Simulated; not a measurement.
## Worked example: self-consistent single point of the (111) slab of Pb (cut from a parent of space group no. 225; 4 atoms in the cell) in the unnamed code

Method of the run: PBE (plane waves, PAW; the unnamed code).

Input:

Unnamed-code input:
```yaml
# Pb
crystal:
  lattice:
    - [3.489678, 0.000000, 0.000000]
    - [1.744839, 3.022150, 0.000000]
    - [0.000000, 0.000000, 22.547922]
  atoms:
    - { symbol: Pb, position: [0.666667, 0.666667, 0.310450] }
    - { symbol: Pb, position: [0.000000, 0.000000, 0.436816] }
    - { symbol: Pb, position: [0.333333, 0.333333, 0.563184] }
    - { symbol: Pb, position: [0.666667, 0.666667, 0.689550] }
basis:
  ecutwfc: 30.9 Ry
kpoints:
  mp_grid: { grid: [10, 10, 1] }
hamiltonian:
  xc: pbe
  pseudopotentials: { kind: paw }
scf:
  occupations: { method: gaussian, width: 0.0073 Ry }
output:
  forces: true
  eigenvalues: true
  stress: true
```

The program printed (abridged):

```
WARN the atoms were moved onto the symmetric positions of the space group found under crystal.symmetry.tolerance 1.0e-5 (fractional …
WARN dft: RAYON_NUM_THREADS=1 ignored (pool sized by the plan → 1); use --threads N
Pseudopotentials: kind: paw
Pseudopotential: Pb, paw, valence charge 14
Crystal: 4 atoms, lattice volume = 237.798 Å³
Basis set: ecut = 420.4159175005146 eV, 4653 PW (Γ), exchange–correlation on 48×48×320 points (8 copies of the dense FFT grid, shifted against one another)
Bands: 34, of which v1, the nominal top of the filled ones, is band 28 counted from 1 (27 counted from 0)
Symmetry: 12 space group operations
Space group: P-3m1 (ITA 164), of the structure as read, at distance tolerance 6.2e-5 Å
k-points: 14 of 100
Initial density: superposition of atomic densities (neutral atoms: chi_scale 0, normalization atom), corrected by the library's trained network
Initial wavefunctions: pseudopotential atomic-orbital guess
Eigensolver: davidson
Functional: x = pbe(κ = 0.804, μ = 0.2195149727645171), c = pbe(β = 0.06672455060314922)
SCF iter   1: F=—  HF=-47625.296744 eV  |F-HF|=—  |Δ(HF+E_count)|=         —  Δρ=9.13e-4  dr2=1.69e-2  ethr=1.77e-3  ⟨swp⟩=8.6  Hψ=2260  notcnv=0
all-band conjugate gradients solve this SCF's bands
preconditioner: auto → LDOS
SCF iter   2: F=—  HF=-47625.298024 eV  |F-HF|=—  |Δ(HF+E_count)|=   1.28e-3  Δρ=7.67e-4  dr2=4.28e-3  ethr=3.02e-5  ⟨swp⟩=2.1  Hψ=999  notcnv=0  defer=12
SCF iter   3: F=—  HF=-47625.297423 eV  |F-HF|=—  |Δ(HF+E_count)|=   6.00e-4  Δρ=3.33e-4  dr2=1.19e-3  ethr=7.64e-6  ⟨swp⟩=2.0  Hψ=852  notcnv=0  defer=12
SCF iter   4: F=—  HF=-47625.297300 eV  |F-HF|=—  |Δ(HF+E_count)|=   1.24e-4  Δρ=9.74e-5  dr2=8.67e-5  ethr=2.13e-6  ⟨swp⟩=2.6  Hψ=798  notcnv=0  defer=12
SCF iter   5: F=—  HF=-47625.297300 eV  |F-HF|=—  |Δ(HF+E_count)|=   5.72e-7  Δρ=2.08e-5  dr2=3.26e-6  ethr=1.55e-7  ⟨swp⟩=2.9  Hψ=859  notcnv=0  defer=12
SCF iter   6: F=-47625.297300 eV  HF=-47625.297300 eV  |F-HF|=1.58e-8  |Δ(HF+E_count)|=   4.53e-9  Δρ=4.95e-6  dr2=8.25e-8  ethr=1.79e-10  ⟨swp⟩=10.1  Hψ=3150  notcnv=0
SCF 1 converged in 6 iterations: F = -47625.297300 eV  dr2 = 8.25e-8
SCF converged after 6 iterations
Free energy (F): -47625.297300 eV
Harris-Foulkes:  -47625.297300 eV  (|F-HF|=1.58e-8)
Internal energy: -47625.286816 eV  (E = F + TS)
E sigma→0 (E₀):  -47625.292058 eV
Entropy (-TS):   -0.010484 eV (-2.621 meV/atom)
Fermi energy:    3.774220 eV
--- Per-component energies (eV) ---
  E_band       = -547.335625
  E_kinetic    = 1154.694206
  E_local      = -29945.026722  (includes V_loc(G=0)·N_el)
  E_nonlocal   = 1398.082759
  E_hartree    = 14356.273798
  E_xc         = -882.309134
  E_vxc        = -528.831350  (∫ρ·V_xc dr)
  E_paw        = -41622.133494  (= ΣΔE_a)
  E_vpaw       = -1338.822005  (= ΣTr[D̂ρ^β])
  E_aug_tail   = 0.000195  (compensation charges beyond the density's cutoff)
  E_ewald      = 7915.131576
  E_smearing   = -0.010484  (= −TS)
  E_closure    = -0.000000  (closes the sum)
  Σ components = -47625.297300   (vs F -47625.297300, Δ=0.00e0)
--- Forces (eV/Å), atoms counted from 1 ---
  atom   1  Pb     0.00000000     0.00000000    -0.00865123
  atom   2  Pb    -0.00000000    -0.00000000    -0.20988961
  atom   3  Pb    -0.00000000     0.00000000     0.20988961
  atom   4  Pb     0.00000000    -0.00000000     0.00865123
  max |Σ_I F_I| component: 4.34e-17 eV/Å
--- Stress (GPa, compression-positive) ---
        0.546297      -0.000000       0.000000
        0.000000       0.546297       0.000000
        0.000000       0.000000       0.452718
  P = ⅓ Tr σ = 0.5151 GPa (5.151 kbar)
  The stress holds the Pulay correction. Without it, at fixed plane waves, as pw.x and ABINIT print it: P = 0.5034 GPa
--- Band table (eV; the first three rows and the last of 14) ---
  k-point 0: bands = ["-13.3216", "-13.3175", "-13.3003", "-13.2887", "-13.2739", "-13.2739", "-13.2711", "-13.2711", "-13.2564", "-13.2564", "-13.2522", "-13.2522", "-13.1476", "-13.1476", "-13.1401", "-13.1401", "-13.0882", "-13.0882", "-13.0280", [...]
  k-point 1: bands = ["-13.3151", "-13.3134", "-13.2991", "-13.2855", "-13.2718", "-13.2674", "-13.2577", "-13.2555", "-13.2476", "-13.2415", "-13.2332", "-13.2297", "-13.1641", "-13.1556", "-13.1436", "-13.1377", "-13.0962", "-13.0878", "-13.0438", [...]
  k-point 2: bands = ["-13.3482", "-13.3266", "-13.2967", "-13.2779", "-13.2619", "-13.2489", "-13.2428", "-13.2320", "-13.2145", "-13.1878", "-13.1862", "-13.1824", "-13.1718", "-13.1499", "-13.1427", "-13.1255", "-13.1067", "-13.0868", "-13.0757", [...]
  k-point 13: bands = ["-13.3281", "-13.3278", "-13.3008", "-13.2668", "-13.2526", "-13.2355", "-13.2081", "-13.1921", "-13.1828", "-13.1647", "-13.1444", "-13.1382", "-13.1256", "-13.1116", "-13.1092", "-13.1033", "-13.0760", "-13.0453", [...]
```

The run converged in 6 iterations.

The starting cell has typed, rounded lattice constants, without a prior relaxation at this level. The slab is cut from that crystal, and its faces are unrelaxed. Its lattice was rescaled by up to half a per cent. Spin-orbit coupling is off.
